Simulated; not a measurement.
The reference is CdSiP2 in the chalcopyrite structure (space group I-42d, No. 122; a = 5.7240 Å, c = 10.5822 Å).

Levels (PAW, earlier PAW set): PBE (420 eV, no spin-orbit coupling); HSE06 (420 eV, no SOC).

The geometry is relaxed with PBE.

- PBE band gap: 1.42 eV

### Question
How does going to HSE06 change the band gap?

### Answer
The band gap increases by 0.64 eV, from 1.42 eV to 2.06 eV.

Single points use the geometry relaxed with PBE. Whether these cells are dynamically stable was not tested.
